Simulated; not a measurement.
# Ni on the (000-1) surface of 4H silicon carbide (H on every top atom; a constructed slab, bottom: 1 H on 1 bottom sites), one in a cell of 33 Å², started at the site 'hollow H-H-H over Si at depth 1.7 Å'

All values below come from PBE (plane waves to 420 eV, PAW).

Model: 41-atom slab, 10.8 Å thick at the start with caps and adatoms under the adsorbate (thin: gaps and levels are the slab's own), 4x4x1 mesh, Fermi-Dirac 0.01 eV, dipole correction, 20 atoms held, the rest relaxed; held to the start's symmetry, so lower structures may exist; spin-polarised, no spin-orbit, no U, no dispersion correction. The starting moment vanished. At the end it is bonded to 3 C + 3 H + Si. In PBE this state lies 0.56 eV over the lowest of the starts that converged ('hollow H-H-H over Si at depth 4.2 Å').

```
Quantity                                                                                                                 Value
--------------------------------------------------------------------------------------  --------------------------------------
adsorption energy against an atom of fcc Ni, ferromagnetic                                                             4.09 eV
change of the step from the bottom to the top vacuum level, against the clean slab                                     0.47 eV
energy released by relaxation                                                                                          0.43 eV
height of the binding atom over the mean of the host atoms within 0.3 Å of the top one                                 0.315 Å
magnetic moment of the cell                                                                                            0.00 μB
nearest host atoms of the binding atom                                                   H at 1.81 Å, H at 1.81 Å, H at 1.81 Å
largest move of a host atom                                                                                             0.08 Å
cost                                                                                    about 15 core-minutes (a rough figure)
```

A negative adsorption energy means that the adsorbate is more stable on the surface than in its reference.
